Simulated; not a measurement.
## SnO2: pressure 22.5 GPa

Take SnO2 in the rutile structure (space group P4_2/mnm, No. 136; a = 4.828 Å, c = 3.238 Å) as the base.

Now apply this change: a hydrostatic pressure of 22.5 GPa.

Computed with PBE (PAW, no SOC). Settings: 7×7×10 k-points, 0.05 eV Fermi–Dirac smearing.

The volume per atom falls by 1.224 Å³ to 11.35 Å³ and the density goes up by 0.715 g/cm³ to 7.35 g/cm³. The lattice parameter a drops by 0.198 Å (4.828 Å → 4.630 Å) and the c/a ratio increases by 0.016 (0.671 → 0.687). The band gap goes up by 1.09 eV, from 0.68 eV to 1.77 eV and the gap character is still direct at Γ. The width of the top valence band goes up by 0.13 eV (1.18 eV → 1.31 eV) and the electron mass goes from 0.16 mₑ along c, 0.17 mₑ across (at Γ) to 0.20 mₑ along c, 0.23 mₑ across (at Γ). The hole mass is 1.6 mₑ along c, 1.2 mₑ across (at Γ) and the valence-band top at Γ (three highest levels, from the VBM) becomes 0.00, -0.79, -0.79 eV (base: 0.00, -0.74, -0.74 eV).

Final structure:

```yaml
crystal:
  lattice:
    - [4.62966, 0.00000, 0.00000]
    - [0.00000, 4.62966, 0.00000]
    - [0.00000, 0.00000, 3.17831]
  atoms:
    - { symbol: Sn, position: [0.00000, 0.00000, 0.00000] }
    - { symbol: Sn, position: [0.50000, 0.50000, 0.50000] }
    - { symbol: O, position: [0.30532, 0.30532, 0.00000] }
    - { symbol: O, position: [0.80532, 0.19468, 0.50000] }
    - { symbol: O, position: [0.19468, 0.80532, 0.50000] }
    - { symbol: O, position: [0.69468, 0.69468, 0.00000] }
```

Cost of the whole job for the changed cell (relaxation, final SCF and bands): about 80 core-seconds (a rough figure).

Load acts through the strain it causes; cell and atoms are relaxed under it. Masses are band curvatures over ±0.01 Å⁻¹ around the edge. No phonon test of stability was made. The rutile symmetry was kept in the relaxation and no other phases were tried; real SnO2 turns to the CaCl2-type structure below this pressure, so these values are for a hypothetical compressed rutile phase.
